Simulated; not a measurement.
Thickness series in CaF2

Start from CaF$_{2}$ in the fluorite structure (space group Fm-3m, No. 225).

```
CELL_PARAMETERS angstrom
      0.00000     2.75548     2.75548
      2.75548     0.00000     2.75548
      2.75548     2.75548     0.00000
ATOMIC_POSITIONS crystal
  Ca 0.00000 0.00000 0.00000
  F  0.25000 0.25000 0.25000
  F  0.75000 0.75000 0.75000
```

Cartesian axes are those of the cell as printed.

Free-standing slabs (3 atom(s) a layer) normal to [111] with 15 Å of vacuum; in-plane cell held at bulk.

Levels (PAW): PBE (420 eV, spin-orbit coupling left out); r2SCAN (500 eV, scalar-relativistic without spin-orbit coupling).

The base cell above is that of PBE; each level relaxes its own structures.

```
case      smallest direct gap, PBE  smallest direct gap, r2SCAN
--------  ------------------------  ---------------------------
1 layer                    6.35 eV                      7.33 eV
2 layers                   6.74 eV                      7.70 eV
3 layers                   6.82 eV                      7.78 eV
4 layers                   6.87 eV                      7.83 eV
5 layers                   6.89 eV                      7.85 eV
6 layers                   6.91 eV                      7.86 eV
```

PBE lies below r2SCAN in every row, by 0.95 eV to 0.98 eV. They put the cases in the same order.

Whether these cells are dynamically stable was not tested.
